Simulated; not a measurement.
Antiferromagnetic (type II) rock-salt FeO was calculated with LDA (PAW).

Run with plane-wave cutoff 500 eV, 16×16×16 k mesh, Fermi–Dirac smearing 0.05 eV, spin-polarised with opposed moments, scalar-relativistic PAW data made under PBE.

Cell (relaxed at this level):

```
FeO
1.0
    4.41726     2.47827     2.47827
    2.47827     4.41726     2.47827
    2.47827     2.47827     4.41726
Fe O
2 2
Direct
  0.00000   0.00000   0.00000
  0.50000   0.50000   0.50000
  0.25000   0.25000   0.25000
  0.75000   0.75000   0.75000
```

Problem. Estimate the magnetic moment (largest site, within a sphere) that the calculation returns.

Solution. 
- magnetic moment (largest site, within a sphere) = 3.08 μB

The run finds no gap.

Moments are spin moments.

Static lattice: no zero-point or thermal effects.

Computing time: about 9 core-minutes (a rough figure).

The program is a first-principles code.
